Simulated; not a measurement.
A self-consistent single point of BAs (F-43m, 2 atoms in the cell) with the unnamed code.

Method of the run: PBE with spin-orbit coupling, PAW files (plane waves; the unnamed code).

```
CELL_PARAMETERS angstrom
      0.00000     2.39000     2.39000
      2.39000     0.00000     2.39000
      2.39000     2.39000     0.00000
ATOMIC_POSITIONS crystal
  B  0.00000 0.00000 0.00000
  As 0.25000 0.25000 0.25000
```

Reference input (self-consistent single point, DFT, PBE, plane waves, PAW files): kpoints.mp_grid.grid = 8 8 8; hamiltonian.xc = pbe; hamiltonian.pseudopotentials = {kind: paw} (an earlier, softer set of the program's PAW files); scf.occupations.method = fermi_dirac; scf.occupations.width = 0.05 eV. This run's input differs from it in these lines:

Unnamed-code input:
```diff
@@ -16,3 +16,6 @@
     paw: { folder: ./paw }
-    kind: paw
+    kind: paw_fr
+magnetization:
+  noncollinear: true
+  spin_orbit: true
 scf:
```

Output, abridged:

```
SCF iter   1: F=—  HF=-5012.864827 eV  |F-HF|=—  |Δ(HF+E_count)|=         —  Δρ=7.75e-2  dr2=2.13e0  dr2_m=0.00e0 (ungated)  ethr=3.10e-3  |M|=0.00e0 ∫|m|=0.00e0 μB  |m|>n=0.0e0 m-floor=0.0e0 τ_xc=0.0e0  β_m=0.30  ⟨swp⟩=7.4  Hψ=4034  notcnv=0  defer=8
all-band conjugate gradients solve this SCF's bands
preconditioner: auto → none
   [... lines left out ...]
SCF iter   6: F=—  HF=-5012.231279 eV  |F-HF|=—  |Δ(HF+E_count)|=   2.24e-5  Δρ=5.11e-5  dr2=4.06e-7  dr2_m=0.00e0 (ungated)  ethr=1.58e-7  |M|=0.00e0 ∫|m|=0.00e0 μB  |m|>n=0.0e0 m-floor=0.0e0 τ_xc=0.0e0  β_m=0.83  ⟨swp⟩=2.0  Hψ=960  notcnv=0  defer=74
SCF iter   7: F=-5012.231279 eV  HF=-5012.231279 eV  |F-HF|=6.95e-9  |Δ(HF+E_count)|=   1.87e-7  Δρ=7.73e-6  dr2=8.30e-9  dr2_m=0.00e0 (ungated)  ethr=5.56e-10  |M|=0.00e0 ∫|m|=0.00e0 μB  |m|>n=0.0e0 m-floor=0.0e0 τ_xc=0.0e0  ⟨swp⟩=9.8  Hψ=3633  notcnv=0
SCF 1 converged in 7 iterations: F = -5012.231279 eV  dr2 = 8.30e-9
Magnetization: |M| = 0.0000 μB,  M = (+0.0000, +0.0000, +0.0000) μB
Absolute magnetization: 0.0000 μB (∫|m|)
  site 0: m = (+0.0000, +0.0000, +0.0000) μB, |m| = 0.0000 μB  (R = 0.85 Å)
  site 1: m = (+0.0000, +0.0000, +0.0000) μB, |m| = 0.0000 μB  (R = 0.85 Å)
Free energy (F): -5012.231279 eV
Internal energy: -5012.231279 eV  (E = F + TS)
E sigma→0 (E₀):  -5012.231279 eV
Entropy (-TS):   -0.000000 eV (-0.000 meV/atom)
Fermi energy:    11.276201 eV
--- Forces (eV/Å), atoms counted from 1 ---
  atom   1  B      0.00000000    -0.00000000     0.00000000
  atom   2  As     0.00000000    -0.00000000    -0.00000000
--- Stress (GPa, compression-positive) ---
        2.491857      -0.000000       0.000000
        0.000000       2.491857       0.000000
       -0.000000       0.000000       2.491857
  P = ⅓ Tr σ = 2.4919 GPa (24.919 kbar)
  The stress holds the Pulay correction. Without it, at fixed plane waves, as pw.x and ABINIT print it: P = 2.4064 GPa
```

The run converged in 7 iterations. Against the reference run the pressure hardly changes (2.50 to 2.49 GPa).

The starting cell has typed, rounded lattice constants, without a prior relaxation at this level. The unnamed code's pressure includes its estimate of the finite-basis (Pulay) stress. A gap is left out here, as mesh or smearing make it unsure.
